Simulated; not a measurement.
The complex Cu vacancy + Zr on the Cu site in fcc Cu (the Cu site; Cu 2.57 Å away) and its isolated parts, neutral cells.

All values below come from PBE, PAW (plane waves to 420 eV). Cell and caveats: 32-site cell; 6×6×6 shifted k-points; no Hubbard U; finite-size errors of tenths of an eV; the relaxation kept the symmetry of the starting site.

```
defect                          charge  E_f, elements as references (eV)
------------------------------  ------  --------------------------------
Cu vacancy                           0                              1.11
Zr on the Cu site                    0                              0.45
Cu vacancy + Zr on the Cu site       0                              1.21
```

Binding energy, the parts less the complex: 1.11 + 0.45 − (1.21) = 0.35 eV, bound.
